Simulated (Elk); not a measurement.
**Several settings converged on Gd (P-3m1, 2 atoms in the cell)**

```xyz
2
Lattice="1.8204 -3.1531 0.0000 1.8204 3.1531 0.0000 0.0000 0.0000 5.7973" Properties=species:S:1:pos:R:3 pbc="T T T"
Gd     1.8204     1.0510     1.4993
Gd     1.8204    -1.0510     4.3480
```
Moments meant for the start (each program seeds them in its own way; μB, in the order of the atoms Gd Gd): 7.0 7.0.

Base method: PBE, all-electron FP-LAPW, Elk's shipped species files, default APW+lo basis run with Elk.

Base settings: xctype = 20; spinpol = true; swidth = 0.00367493 Ha; ngridk = 5 5 3; reducebf = 0.5; nempty = 8 per atom; maxscl = 100; bfcmt = [[0.0, 0.0, -7.0], [0.0, 0.0, -7.0]].

Core times come from one kind of shared machine, to one figure; runs under 30 s give none.

**The k-point mesh**

The second cell is the first with its lattice scaled by 0.98.

Only quantities that move along the ladder and can be compared are tabulated.

| ngridk | free energy less the last step's (meV/atom) | energy of the compressed cell less the first (meV/atom) | net moment (μB/atom) | core time / last (rough) |
|---|---|---|---|---|
| 2 2 1 | -721.28 | -99.09 | 6.931 | – |
| 3 3 2 | -6.12 | 12.73 | 7.770 | – |
| 5 5 3 | -11.65 | 16.14 | 7.582 | – |
| 6 6 3 | -5.41 | 12.45 | 7.555 | – |
| 7 7 4 | -2.54 | 18.07 | 7.575 | 0.4 |
| 9 9 5 | 2.45 | 16.59 | 7.569 | 0.5 |
| 11 11 6 | 0.62 | 14.82 | 7.580 | 1 |
| 12 12 7 | 0.00 | 17.50 | 7.575 | 1 |

Coarsest ngridk that holds the energy of the compressed cell less the first within 2 meV/atom: not settled: the last two steps still differ by 2.7 meV/atom, over half the tolerance, so the ladder does not show it.

Coarsest ngridk that holds the net moment within 0.05 μB/atom of the last step, with all finer ones: 5 5 3; the step before is off by 0.19 μB/atom.

Coarsest ngridk that holds the free energy within 2 meV/atom of the last step, with all finer ones: 11 11 6; the step before is off by 2.4 meV/atom.

**The k-point mesh at a smearing width of 0.3 eV**

In this ladder: swidth = 0.0110248 Ha.

Only quantities that move along the ladder and can be compared are tabulated.

The wider smearing lowers the net moment, which ends at 7.37 against 7.58 μB/atom in the base run.

| ngridk | free energy less the last step's (meV/atom) | net moment (μB/atom) | core time / last (rough) |
|---|---|---|---|
| 4 4 2 | 8.82 | 7.342 | – |
| 5 5 3 | -3.67 | 7.375 | – |
| 7 7 4 | -1.53 | 7.365 | 0.1 |
| 8 8 4 | 1.44 | 7.368 | 0.2 |
| 9 9 5 | 1.77 | 7.368 | 0.3 |
| 14 14 8 | -0.34 | 7.367 | 0.7 |
| 17 17 9 | 0.00 | 7.367 | 1 |

Coarsest ngridk that holds the free energy within 1 meV/atom of the last step, with all finer ones: 14 14 8; the step before is off by 1.8 meV/atom.

Coarsest ngridk that holds the net moment within 0.01 μB/atom of the last step, with all finer ones: 5 5 3; the step before is off by 0.025 μB/atom.

**The number of bands**

The mesh stays at the base's, so the ladder's end is converged at best in this setting alone.

Only quantities that move along the ladder and can be compared are tabulated.

In the first two rows the bands are too few to hold the majority-spin electrons. This caps the net moment at twice the number of empty bands per atom and raises the energy by eV, so these rows show an artefact of the setting, not other magnetic states of Gd.

| nempty | free energy less the last step's (meV/atom) | net moment (μB/atom) |
|---|---|---|
| 0.5 per atom | 7105.54 | 0.995 |
| 2.5 per atom | 3323.57 | 4.999 |
| 4.5 per atom | 96.11 | 7.577 |
| 7.5 per atom | 71.72 | 7.581 |
| 15.5 per atom | 0.00 | 7.587 |

Coarsest nempty that holds the free energy within 5 meV/atom: not settled: the last two steps still differ by 72 meV/atom, over half the tolerance, so the ladder does not show it.

Coarsest nempty that holds the net moment within 0.05 μB/atom of the last step, with all finer ones: 4.5 per atom; the step before is off by 2.6 μB/atom.

On the base run: the starting cell has typed, rounded lattice constants, without a prior relaxation at this level. Its lattice was rescaled by up to half a per cent. One atom was moved a little off its site on purpose. The magnetic order is the one reached from the typed start; others were not searched systematically. With U or open f shells several self-consistent states can exist. The f electrons are in the valence without U or exact exchange, which can misplace them near the Fermi level. Spin-orbit terms, which matter for f shells, are left out. Values depend on the basis (sphere radii, cutoffs, local orbitals), which need not be converged. Without a gap this mesh is coarse (it stands for a supercell whose shortest vector is 17 Å).

Left out of this page: 1 run of the series failed or unconverged.
